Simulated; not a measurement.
Relaxation of the outer planes of the (110) surface of RuAl in its 1x1 cell (cut with top plane Al + Ru, bottom plane Al + Ru), outermost plane spacing 2.12 Å in the ideal cut.

Computed with PBE (plane waves to 420 eV, PAW).

Slab: 16 atoms, Al8Ru8, 14.9 Å thick at the start; k 12x9x1, smearing 0.1 eV, dipole-corrected; all atoms relaxed; start symmetry kept, larger cells not searched; no spin, no spin-orbit, no U.

```tsv
plane	atoms	bulk spacing to the next (Å)	relaxed spacing (Å)	change (%)	rumpling (Å)
1	Ru + Al	2.124	?	?	?
2	Ru + Al	2.124	2.113	-0.5	0.00
```

### Question
Complete the blanks.

### Answer

- 1, relaxed spacing (Å): 2.111
- 1, change (%): -0.6
- 1, rumpling (Å): 0.01
